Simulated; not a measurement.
## WS2, three-layer film in a periodic cell with vacuum (P-6m2, No. 187, 9 atoms in the cell; start mp-1025571; a measured phase of this formula has another space group): properties by level of theory

```csv
level (code),cohesive energy (eV/atom),band gap (eV)
LDA,6.91,1.09
PBEsol,6.22,1.33
r²SCAN,5.53,1.48
r²SCAN+rVV10,5.76,1.23
```

Computed values are for a static lattice. Levels without +SOC have no spin–orbit coupling; where heavier elements are present it shifts gaps, mostly down, and can invert bands. The crystal itself was run without spin with LDA, PBEsol, r²SCAN, r²SCAN+rVV10; a magnetic state was not tried in these runs. Each level is taken at its own relaxed cell. With LDA, PBEsol and r²SCAN the vacuum between the three-layer films stays open; with r²SCAN+rVV10 it closes, and the layers stack into a bulk crystal. That row's gap therefore differs from the others by structure as well as by functional. Cutoffs differ between the levels. The program's density-functional and Hartree–Fock values are scalar-relativistic unless marked +SOC, with PAW data made under PBE.

Caveats: the relaxation could not lower the start's symmetry, so the cell can be a saddle point above a distorted one (LDA, PBEsol, r²SCAN, r²SCAN+rVV10). The program's density-functional and Hartree–Fock values are scalar-relativistic unless marked +SOC, with PAW data made under PBE.

Unless a cell is named, each level is at its own relaxed cell (LDA 25.71, PBEsol 26.97, r²SCAN 27.94, r²SCAN+rVV10 18.67 Å³/atom). The first three volumes include the vacuum and are no measure of the density of bulk WS2.

Free atoms are spin-polarised, in the lowest state found; at levels without +SOC their spin–orbit coupling is left out.

Static lattice: no zero-point or thermal effects.

A start named mp-… is a Materials Project structure, which need not be a measured phase.

The program is a first-principles code.
